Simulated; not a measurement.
Cell and atoms of amorphous Sn$_{24}$O$_{24}$:

```
CELL_PARAMETERS angstrom
     10.19785     0.00000     0.00000
      0.00000    10.19785     0.00000
      0.00000     0.00000    10.19785
ATOMIC_POSITIONS crystal
  Sn 0.69304 0.86200 0.32280
  Sn 0.23877 0.97386 0.77209
  Sn 0.65382 0.10053 0.70059
  Sn 0.92122 0.92679 0.82331
  Sn 0.35708 0.27360 0.55508
  Sn 0.08551 0.59757 0.70684
  Sn 0.57751 0.91639 0.98678
  Sn 0.57347 0.38038 0.84151
  Sn 0.47858 0.45768 0.33628
  Sn 0.81185 0.52696 0.46020
  Sn 0.98694 0.89017 0.39789
  Sn 0.11834 0.06134 0.11431
  Sn 0.66148 0.72826 0.66268
  Sn 0.66542 0.59734 0.14507
  Sn 0.25663 0.71532 0.16991
  Sn 0.40898 0.13757 0.21968
  Sn 0.39321 0.70068 0.84341
  Sn 0.36893 0.77573 0.49297
  Sn 0.88121 0.26980 0.86114
  Sn 0.82875 0.20479 0.26949
  Sn 0.23964 0.40792 0.03899
  Sn 0.11108 0.44183 0.36924
  Sn 0.89196 0.57045 0.95538
  Sn 0.02124 0.17529 0.58267
  O  0.68163 0.20747 0.88235
  O  0.94005 0.71629 0.80638
  O  0.33676 0.59301 0.99947
  O  0.01156 0.58447 0.50190
  O  0.14394 0.53489 0.18078
  O  0.09696 0.97520 0.92620
  O  0.38725 0.13089 0.41644
  O  0.36546 0.62956 0.34070
  O  0.77466 0.66814 0.30982
  O  0.90908 0.39389 0.33312
  O  0.53860 0.26935 0.66522
  O  0.77129 0.45326 0.82878
  O  0.58616 0.79030 0.15861
  O  0.83242 0.19856 0.66057
  O  0.04288 0.98112 0.66295
  O  0.95062 0.17239 0.11517
  O  0.22216 0.75643 0.74741
  O  0.05378 0.89716 0.21023
  O  0.38002 0.88062 0.93061
  O  0.46121 0.65696 0.65628
  O  0.37370 0.34511 0.19285
  O  0.56921 0.81784 0.47539
  O  0.95619 0.09952 0.40303
  O  0.59440 0.73562 0.87093
```

Methods: PBE, scalar-relativistic without spin-orbit coupling; r2SCAN, scalar-relativistic without spin-orbit coupling. Neutral PBE cell, which sets geometry, pressure and energy: sampling: a 2×2×2 Γ-centred mesh; Fermi-Dirac width 0.02 eV; no spin polarisation.

Preparation: random packing, a CHGNet melt and quench, and a DFT relaxation. O atoms were pushed apart under 1.9 Å during the dynamics, to hinder bonds among them. The hot cell started wider than the set density and was brought back towards it in steps. It is the lowest in DFT energy of 2 quenches. It is a model cell: composition and starting density were chosen by hand, and all elements were melted together. No dispersion term was used. Its density started from a set value of 5.42 and ended at 5.06 g/cm³. The simulated quench (nominally 84 K/ps over its main leg) is rapid and tends to freeze in more defects than a deposited or slowly cooled glass has. A cell of this size samples the disorder only roughly. The volume was free in the relaxation, at fixed shape.

Question: Give the pressure, the energy against reference phases and the spacing of the highest filled and lowest empty levels.

Answer: 
```json
{
 "Pressure on a 2×2×2 Γ-centred mesh": "0.23 GPa",
 "Largest force and stress component on that mesh (the relaxation ran on the zone centre alone)": "0.16 eV/Å and 0.8 GPa",
 "Energy relative to litharge SnO (lowest mix at this level among the phases computed, not always the ambient ones)": "0.157 eV/atom",
 "Gap on a 2×2×2 Γ-centred mesh (PBE)": "0.74 eV",
 "Gap at the zone centre (PBE)": "1.14 eV",
 "Gap at the zone centre (r2SCAN)": "1.28 eV",
 "Distance between the nearest levels spread over more than a fifth of the atoms or a third of the atoms of their main element (six at least) (PBE, zone centre)": "1.14 eV"
}
```

Question: At PBE and the zone centre, how localised are the states just below and above the Fermi level (participation number: the atoms over which a state spreads)?

Answer: The highest filled state is spread over 12.9 atoms' worth, largest on Sn23, with weights by element (charge in smoothed Voronoi cells) Sn 0.70, O 0.30. The lowest empty state is spread over 23.8 atoms' worth, largest on Sn23, with weights by element (charge in smoothed Voronoi cells) Sn 0.71, O 0.29.

Neighbours within Sn-Sn 3.06 Å, Sn-O 2.50 Å, O-O 1.58 Å count as bonded. Two cations that share two anions don't count as bonded, nor two that share one unless they lie closer than Sn-Sn 2.97 Å.

Added carriers, by PBE, scalar-relativistic without spin-orbit coupling on the zone centre alone. Charged cells keep the cell fixed and stand in a uniform background, with no image correction, at a width of 0.01 eV; where the count is odd the moment is locked at 1 μB, unless the neutral cell bore moments. Each starts from the undistorted neutral geometry alone. PBE's self-interaction favours spread-out carriers, so it can miss traps that a hybrid finds.

Question: What happens at PBE when the cell takes an extra electron and the atoms relax?

Answer: Relaxation lowers the charged cell by 0.44 eV. The largest moves are Sn17 0.43 Å, O44 0.41 Å, O46 0.40 Å, O43 0.38 Å. The level that holds the added charge spreads over 9.1 atoms' worth, most on Sn17 (weight 0.27): a partly localised carrier. No bond crosses its cut-off with a change of over 0.15 Å (metal-metal contacts aside). Made neutral again at that geometry, the cell lies +0.68 eV from the neutral start (a closed shell was imposed there, with levels 0.09 eV apart, so this is an upper bound).

Question: What happens at PBE when the cell takes a hole and the atoms relax?

Answer: Relaxation lowers the charged cell by 0.10 eV. The largest moves are Sn23 0.14 Å, O38 0.13 Å, O32 0.10 Å, Sn14 0.09 Å. The level that was emptied spreads over 12.9 atoms' worth, most on Sn23 (weight 0.14): a carrier spread over the cell. No bond crosses its cut-off with a change of over 0.15 Å (metal-metal contacts aside). Made neutral again at that geometry, the cell lies +0.10 eV from the neutral start.
